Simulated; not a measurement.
Start from SiC (space group P6_3mc, No. 186; a = 3.079 Å, c = 15.107 Å). Axes: x lies along a and z along c of the hexagonal cell.

Calculations: Kohn–Sham DFT with the PBEsol functional, run with PAW and 420 eV plane waves, scalar-relativistic without spin-orbit coupling.

Base values:

```
Property     Value
--------  --------
Pressure  0.00 GPa
```

One thing is altered: strain tensor (xx, yy, zz, yz, xz, xy) = (+1.92, −0.79, −0.92, −0.33, −0.34, −0.20) %, atoms relaxed at fixed cell.

**Question.** How does this affect the largest internal atomic displacement?

**Answer.** The largest internal atomic displacement amounts to 0.038 Å.

**Question.** Predict the new pressure.

**Answer.** The pressure (mean of the normal stresses, compression positive) goes from zero to -0.41 GPa.

**Question.** What does the calculation give for the energy relative to the base after the change?

**Answer.** The energy rises by 7.2 meV/atom.

No phonon test of stability was made.
